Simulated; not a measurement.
Consider MoSi2 (space group I4/mmm, No. 139; a = 3.174 Å, c = 7.779 Å; relaxed with 0.1 eV smearing). Axes: x, y, z lie along a, b, c of the conventional cell.

The values are results of LDA (PAW, without spin-orbit coupling), not measurements.

Before the change:

```
Property                        Result
-----------------------------  -------
Shortest interatomic distance  2.564 Å
```

Modification: the cell is stretched by 2.50 % along z with no lateral relaxation, atoms relaxed at fixed cell.

Task: What does the calculation give for the shortest interatomic distance after the change?

Result: The shortest interatomic distance increases by 0.034 Å, from 2.564 Å to 2.598 Å. The closest pair changes: it is Si–Si along z before the stretch and Mo–Si after it, so the difference is not the stretch of one bond.

Task: How does this affect the energy relative to the base?

Result: The energy rises by 13 meV/atom.

The stretched cell carries an imposed strain. Whether it is dynamically stable was not tested. All final runs are without spin polarisation.
